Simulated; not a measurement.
# KCl: response to strain

The parent structure is KCl in the rock salt structure (space group Fm-3m, No. 225; a = 6.2427 Å). Axes: x, y, z lie along the cube axes.

Strains are applied to the cell and any free atomic positions relax; under biaxial strain the out-of-plane vector relaxes too.

All numbers come from PBEsol/PAW, without spin-orbit coupling.

```csv
"biaxial strain, plane normal [111], relaxed out of plane (%)",band gap (eV)
0,5.10
0.42,5.08
0.83,5.05
1.25,5.03
1.67,?
2.08,4.98
2.5,4.96
```

### Question
Fit E_g = E₀ + Dε (ε in %) to the rows shown and predict the withheld row.

### Answer
Least squares on the printed values gives E₀ = 5.10 eV, D = -57.0 meV per % of strain (largest residual 0.00 eV); this predicts 5.01 eV, and the run gives 5.01 eV, in agreement.

No phonon test of stability was made.
